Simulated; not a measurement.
## H on the (0001) surface of wurtzite GaN (2x2 with 3 H on 4 top atoms; a constructed slab, bottom: 3 H on 4 bottom sites), one in a cell of 36 Å², started at the site 'top H #2'

Host crystal: wurtzite GaN, with a band gap (PBE, scalar-relativistic without spin-orbit coupling).

Level of theory: r2SCAN, at the PBE geometry and the start's symmetry (plane waves to 500 eV, PAW).

Set-up: 47 atoms; mesh 4x4x1; 0.01 eV smearing; dipole correction on; single point on the structure that PBE left; spin-polarised, ending with about 1.0 μB a cell; orders that need a larger cell were not tried, no spin-orbit, no U, no dispersion correction. The program's check for a lower electronic state was not made. It is one chosen start, not shown to be the lowest state of the adsorbate.

The energy of the end state, in which the adsorbate took H from the surface, giving H2, against ½ H2(g) at the same level comes out as 1.20 eV and the gap of the slab on its k-mesh is 0.23 eV. The highest filled level below the top vacuum level is 4.97 eV. The change of the step from the bottom to the top vacuum level, against the clean slab comes out as -0.059 eV and the height of the adsorbed H over the H atom that it took from the surface is 0.752 Å. The magnetic moment of the cell is 1.00 μB and the caution is the clean host was not checked against rearrangement in a larger or rattled cell.

A negative adsorption energy means that the adsorbate is more stable on the surface than in its reference.
